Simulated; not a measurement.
Data:

```
CELL_PARAMETERS angstrom
      3.88543     0.00000     0.00000
      0.00000    10.98792     0.00000
      0.00000     0.00000     4.41579
ATOMIC_POSITIONS crystal
  Ge 0.25000 0.87627 0.11315
  Ge 0.75000 0.62373 0.61315
  Ge 0.75000 0.12373 0.88685
  Ge 0.25000 0.37627 0.38685
  Se 0.25000 0.14540 0.49786
  Se 0.75000 0.35460 0.99786
  Se 0.75000 0.85460 0.50214
  Se 0.25000 0.64540 0.00214
```

No spin polarisation.

Computed with plane-wave PAW DFT at the PBE-D3(BJ) level (unnamed code 420 eV), no spin-orbit coupling, earlier PAW set. k-mesh 9×3×8 (Γ-centred); smearing 0.05 eV (Fermi–Dirac).

**Question.** What is the computed pressure (mean of the normal stresses, compression positive)?

**Answer.** -0.9 kbar.

**Question.** What space group does the calculation give?

**Answer.** Pnma (No. 62).

**Question.** Predict the width of the top valence band.

**Answer.** 1.54 eV.

**Question.** What smallest direct gap does the calculation give?

**Answer.** 0.93 eV.

The cells carry an imposed strain or load. Stability against distortions was not tested. The cell was made from GeSe in the GeS type structure (space group Pnma, No. 62; layered, stacked along the Cartesian y axis of the cell above) by this change: biaxial strain +0.24 %, plane normal [001], relaxed out of plane. The program warned that a D3 coordination switch lies within reach, so dispersion energies are less smooth here.
